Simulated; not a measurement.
**FeCo, magnetic orders**

Start from FeCo in the CsCl type structure (space group Pm-3m, No. 221; a = 2.839 Å; ferromagnetic).

Each order is relaxed in cell and atoms; arrows give the starting signs on the magnetic atoms.

Calculations: r2SCAN/PAW, no spin-orbit coupling.

Notes on the quantities. energy relative to the base: σ→0; to 0.01 eV only: unlike meshes or grids.

```json
[
 {"case": "base", "energy relative to the base": "0.00 eV/atom", "lattice parameter a": "2.839 Å"},
 {"case": "↑↓ start, q = (0, 0, 0), 2 atoms", "energy relative to the base": "0.00 eV/atom", "lattice parameter a": "2.839 Å"},
 {"case": "non-magnetic", "energy relative to the base": "+1.16 eV/atom", "lattice parameter a": "2.729 Å"},
 {"case": "↑↑↑↓ start, q = (0, 0, 1/2), 4 atoms", "energy relative to the base": "0.00 eV/atom", "lattice parameter a": "2.839 Å"}
]
```

The magnetic state is the one reached from the starting moments; the real material's order can differ, and small cells can't hold many antiferromagnetic ones. Whether these cells are dynamically stable was not tested. Seeded moments were not kept for ↑↓ start, q = (0, 0, 0), 2 atoms and ↑↑↑↓ start, q = (0, 0, 1/2), 4 atoms. Spin-polarised in the final run: ↑↓ start, q = (0, 0, 0), 2 atoms, base and ↑↑↑↓ start, q = (0, 0, 1/2), 4 atoms; the other runs are not.
